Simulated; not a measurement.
Results of LDA (PAW) for LaTiO₂N (Pmma, No. 51, 10 atoms in the cell; start mp-1178120).

Numerical settings: plane-wave cutoff 520 eV, 6×10×6 k mesh (along the axes of the cell as run), Fermi–Dirac smearing 0.01 eV, no spin polarisation, scalar-relativistic PAW data made under PBE.

Cell (relaxed at this level):

```
CELL_PARAMETERS angstrom
      5.53501     0.00000     0.00000
      0.00000     3.79736     0.00000
      0.00000     0.00000     5.59823
ATOMIC_POSITIONS crystal
  La 0.25000 0.00000 0.76798
  La 0.75000 0.00000 0.23202
  Ti 0.25000 0.50000 0.26840
  Ti 0.75000 0.50000 0.73160
  N  0.00000 0.50000 0.50000
  N  0.50000 0.50000 0.50000
  O  0.00000 0.50000 0.00000
  O  0.50000 0.50000 0.00000
  O  0.75000 0.00000 0.78270
  O  0.25000 0.00000 0.21730
```

**Question.** Give the computed band gap.

**Answer.** 
- band gap: 0.68 eV

Spin–orbit coupling is not included.

Computed values are for the static lattice.

Computing time: very roughly 100 core-seconds.

A start named mp-… is a Materials Project structure, which need not be a measured phase.
